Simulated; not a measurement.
Consider this model of molten Si30N40B. The frame is taken from the liquid, at a set temperature of 3300 K (mean kinetic temperature of the stretch 3188 K), run with the CHGNet potential and a short-range wall. N atoms were pushed apart under 1.9 Å during the dynamics, to hinder bonds among them. The volume is set by the preparation, not predicted. It is a model cell: composition and starting density were chosen by hand, and all elements were melted together. Formal charges leave 3 electrons over. Levels lie close to the Fermi energy in this frame, and no moments were tried. The stretch lasted under a few ps.

```yaml
crystal:
  lattice:
    - [9.28556, 0.00000, 0.00000]
    - [0.00000, 9.28556, 0.00000]
    - [0.00000, 0.00000, 9.28556]
  atoms:
    - { symbol: Si, position: [0.90474, 0.25920, 0.90271] }
    - { symbol: Si, position: [0.50208, 0.83184, 0.34321] }
    - { symbol: Si, position: [0.36094, 0.63395, 0.14024] }
    - { symbol: Si, position: [0.45206, 0.37691, 0.20987] }
    - { symbol: Si, position: [0.33933, 0.41826, 0.79394] }
    - { symbol: Si, position: [0.67684, 0.86858, 0.79318] }
    - { symbol: Si, position: [0.92628, 0.59153, 0.05040] }
    - { symbol: Si, position: [0.76836, 0.52409, 0.82758] }
    - { symbol: Si, position: [0.88801, 0.84157, 0.39577] }
    - { symbol: Si, position: [0.35505, 0.28820, 0.53632] }
    - { symbol: Si, position: [0.90840, 0.55220, 0.41113] }
    - { symbol: Si, position: [0.67044, 0.75034, 0.06751] }
    - { symbol: Si, position: [0.93223, 0.07616, 0.20864] }
    - { symbol: Si, position: [0.51142, 0.25024, 0.97922] }
    - { symbol: Si, position: [0.65141, 0.64851, 0.60711] }
    - { symbol: Si, position: [0.23098, 0.00309, 0.43886] }
    - { symbol: Si, position: [0.11113, 0.51706, 0.92043] }
    - { symbol: Si, position: [0.45260, 0.53491, 0.45674] }
    - { symbol: Si, position: [0.10529, 0.81375, 0.17225] }
    - { symbol: Si, position: [0.07539, 0.74140, 0.77080] }
    - { symbol: Si, position: [0.13402, 0.43547, 0.27971] }
    - { symbol: Si, position: [0.43627, 0.91625, 0.06154] }
    - { symbol: Si, position: [0.88321, 0.05714, 0.64316] }
    - { symbol: Si, position: [0.30095, 0.80762, 0.88897] }
    - { symbol: Si, position: [0.17796, 0.09569, 0.75397] }
    - { symbol: Si, position: [0.61452, 0.31006, 0.64904] }
    - { symbol: Si, position: [0.68975, 0.01722, 0.14157] }
    - { symbol: Si, position: [0.23490, 0.21709, 0.04846] }
    - { symbol: Si, position: [0.53352, 0.01075, 0.58713] }
    - { symbol: Si, position: [0.95988, 0.21192, 0.48404] }
    - { symbol: N, position: [0.72960, 0.53703, 0.02094] }
    - { symbol: N, position: [0.49908, 0.79708, 0.91731] }
    - { symbol: N, position: [0.98838, 0.16674, 0.04634] }
    - { symbol: N, position: [0.72530, 0.91451, 0.98041] }
    - { symbol: N, position: [0.94600, 0.90968, 0.56531] }
    - { symbol: N, position: [0.36706, 0.11568, 0.98293] }
    - { symbol: N, position: [0.52151, 0.97830, 0.22056] }
    - { symbol: N, position: [0.43534, 0.94177, 0.46358] }
    - { symbol: N, position: [0.27715, 0.27220, 0.22663] }
    - { symbol: N, position: [0.19683, 0.13889, 0.56358] }
    - { symbol: N, position: [0.81365, 0.94058, 0.28249] }
    - { symbol: N, position: [0.13596, 0.96543, 0.26951] }
    - { symbol: N, position: [0.80142, 0.24924, 0.59615] }
    - { symbol: N, position: [0.63949, 0.49314, 0.67264] }
    - { symbol: N, position: [0.68974, 0.97678, 0.63116] }
    - { symbol: N, position: [0.15250, 0.55515, 0.09202] }
    - { symbol: N, position: [0.46462, 0.29368, 0.80649] }
    - { symbol: N, position: [0.97392, 0.10640, 0.79483] }
    - { symbol: N, position: [0.47517, 0.17213, 0.59643] }
    - { symbol: N, position: [0.29324, 0.54199, 0.32358] }
    - { symbol: N, position: [0.95212, 0.58107, 0.78975] }
    - { symbol: N, position: [0.22979, 0.92694, 0.77125] }
    - { symbol: N, position: [0.02663, 0.73525, 0.33693] }
    - { symbol: N, position: [0.19871, 0.32359, 0.86635] }
    - { symbol: N, position: [0.32660, 0.46342, 0.60844] }
    - { symbol: N, position: [0.98753, 0.77336, 0.01714] }
    - { symbol: N, position: [0.74266, 0.32687, 0.83324] }
    - { symbol: N, position: [0.23017, 0.64926, 0.81065] }
    - { symbol: N, position: [0.05634, 0.39966, 0.45257] }
    - { symbol: N, position: [0.88603, 0.22323, 0.28784] }
    - { symbol: N, position: [0.75288, 0.70177, 0.74614] }
    - { symbol: N, position: [0.50271, 0.38030, 0.39961] }
    - { symbol: N, position: [0.81423, 0.41662, 0.28041] }
    - { symbol: N, position: [0.51341, 0.69813, 0.48126] }
    - { symbol: N, position: [0.78200, 0.66747, 0.47471] }
    - { symbol: N, position: [0.60044, 0.28395, 0.15596] }
    - { symbol: N, position: [0.94357, 0.49730, 0.20164] }
    - { symbol: N, position: [0.45639, 0.49504, 0.07272] }
    - { symbol: N, position: [0.54148, 0.73582, 0.19950] }
    - { symbol: N, position: [0.28397, 0.80390, 0.08383] }
    - { symbol: B, position: [0.68002, 0.44218, 0.12625] }
```

Calculation: PBE, scalar-relativistic without spin-orbit coupling (plane waves to 420 eV, PAW). Sampling: the zone centre alone; Fermi-Dirac width 0.1 eV; no spin polarisation, though the count of electrons is odd. One k-point is coarse where levels lie close to the Fermi energy, as here: forces can move by some tenths of an eV/Å on a denser mesh.

**Question.** What static pressure (without the ions' kinetic part) does the frame have on this sampling and cutoff?

**Answer.** 2.14 GPa

**Question.** Which atoms bear the largest forces, and how large is the r.m.s. force component?

**Answer.** Si9 (8.80 eV/Å along [0.33, -0.63, 0.71]), Si18 (7.42 eV/Å along [-0.99, 0.14, 0.09]), Si30 (7.25 eV/Å along [-0.21, 0.80, -0.56]), N45 (6.91 eV/Å along [0.66, -0.34, 0.67]), N41 (6.83 eV/Å along [-0.42, 0.51, -0.75]), N61 (6.42 eV/Å along [-0.39, 0.78, 0.49]), Si15 (6.17 eV/Å along [0.23, 0.55, -0.80]), N38 (6.10 eV/Å along [-0.99, 0.15, -0.07]). The r.m.s. component is 2.24 eV/Å.
